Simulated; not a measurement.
The parent structure is NaCl in the rock salt structure (space group Fm-3m, No. 225).

```
CELL_PARAMETERS angstrom
      0.00000     2.80073     2.80073
      2.80073     0.00000     2.80073
      2.80073     2.80073     0.00000
ATOMIC_POSITIONS crystal
  Na 0.00000 0.00000 0.00000
  Cl 0.50000 0.50000 0.50000
```

Cartesian axes are those of the cell as printed.

The values are results of PBEsol, without spin-orbit coupling, not measurements.

Now apply this change: an isotropic linear strain of −1.00 %, atoms relaxed at fixed cell.

Problem. Predict the stress tensor and what it implies for the stiffness.

Solution. Stress of the strained cell less that of the base (GPa, compression positive):
```
   0.84    0.00    0.00
   0.00    0.84    0.00
   0.00    0.00    0.84
```

Then B = −ΔP/(ΔV/V₀) with ΔV/V₀ = -0.0297 gives secant stiffness values (nonlinear terms included at this strain): B ≈ 28 GPa.

No phonon test of stability was made.
